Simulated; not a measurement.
Starting structure for O on monolayer 1H WS2, one in a 3x3 cell, started at the site 'bridge S-S (span 3.2 Å)'.

Host crystal: monolayer 1H WS2, with a band gap (PBE, scalar-relativistic without spin-orbit coupling).

```
CELL_PARAMETERS angstrom
      9.56220     0.00000     0.00000
     -4.78110     8.28111     0.00000
      0.00000     0.00000    22.50000
ATOMIC_POSITIONS crystal
  W  0.11111 0.22222 0.50000
  W  0.11111 0.55556 0.50000
  W  0.11111 0.88889 0.50000
  W  0.44444 0.22222 0.50000
  W  0.44444 0.55556 0.50000
  W  0.44444 0.88889 0.50000
  W  0.77778 0.22222 0.50000
  W  0.77778 0.55556 0.50000
  W  0.77778 0.88889 0.50000
  S  0.22222 0.11111 0.56983
  S  0.22222 0.44444 0.56983
  S  0.22222 0.77778 0.56983
  S  0.55556 0.11111 0.56983
  S  0.55556 0.44444 0.56983
  S  0.55556 0.77778 0.56983
  S  0.88889 0.11111 0.56983
  S  0.88889 0.44444 0.56983
  S  0.88889 0.77778 0.56983
  S  0.22222 0.11111 0.43017
  S  0.22222 0.44444 0.43017
  S  0.22222 0.77778 0.43017
  S  0.55556 0.11111 0.43017
  S  0.55556 0.44444 0.43017
  S  0.55556 0.77778 0.43017
  S  0.88889 0.11111 0.43017
  S  0.88889 0.44444 0.43017
  S  0.88889 0.77778 0.43017
  O  0.05556 0.27778 0.60450
```

All values below come from PBE (plane waves to 420 eV, PAW).

Slab: 28 atoms; k 2x2x1, smearing 0.01 eV, dipole-corrected; 1 atoms held, the rest relaxed; no symmetry held; spin-polarised, no spin-orbit, no U, no dispersion correction. Held atoms (counted from 1): 5.

Task: Which atoms move most when this structure relaxes, how far, and what energy is gained?

Result: the energy falls by 3.67 eV. The run ends with a moment of 0.0 μB a cell. At the end it is bonded to S. In PBE it is, or lies within 0.03 eV of, the lowest of the starts that converged. Moves over a fifth of the largest (Å, atoms counted from 1):

| atom | Δx | Δy | Δz |
|---|---|---|---|
| O28 | 0.76 | 1.36 | 0.62 |

Path of the relaxation:

| step | E − E_final (eV) | largest force component (eV/Å) |
|---|---|---|
| 1 | 3.669 | 2.714 |
| 3 | 2.820 | 1.120 |
| 5 | 2.637 | 0.445 |
| 7 | 2.225 | 2.609 |
| 9 | 1.220 | 1.945 |
| 11 | 0.352 | 0.792 |
| 13 | 0.047 | 0.261 |
| 15 | 0.000 | 0.003 |
